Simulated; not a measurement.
Take Ir in the fcc (Cu type) structure (space group Fm-3m, No. 225; a = 3.8708 Å) as the base. Axes: x, y, z lie along the cube axes.

One thing is altered: uniaxial stress, 2 GPa compression along x; all other stress components relax to zero.

Levels (PAW): PBE (420 eV, without spin-orbit coupling); PBE+SOC (420 eV, noncollinear with spin-orbit coupling).

The geometry is relaxed with PBE.

PBE pressure: 0.7 GPa

Task: Predict the pressure from PBE+SOC.

Result: The pressure grows by 0.7 GPa (0.7 GPa → 1.4 GPa).

Single points use the geometry relaxed with PBE. Differences between runs with and without spin-orbit coupling are approximate. Load acts through the strain it causes; cell and atoms are relaxed under it. Beyond what the load breaks, stability against distortions was not tested. The runs without spin-orbit coupling are not spin-polarised.
